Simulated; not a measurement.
# LaCl₃ (P6₃/m, No. 176; structure not from a measured cell)

All values below come from PBEsol (PAW).

Settings: plane-wave cutoff 500 eV, 6×6×10 k mesh (along the axes of the cell as run), gaussian smearing 0.02 eV, scalar-relativistic PAW data made under PBE.

Cell: relaxed at this level.

For LaCl₃ (P6₃/m, No. 176; structure not from a measured cell), the volume per atom is 25.84 Å³/atom and the lattice parameter a comes out as 7.437 Å. The lattice parameter c comes out as 4.315 Å and the band gap comes out as 3.89 eV (on the SCF k mesh).

Note: the relaxation could not lower the start's symmetry, so the cell can be a saddle point above a distorted one.

Spin–orbit coupling is not included.

The computed numbers hold no vibrational or temperature effects.

Computing time: about 5 core-minutes (a rough figure).
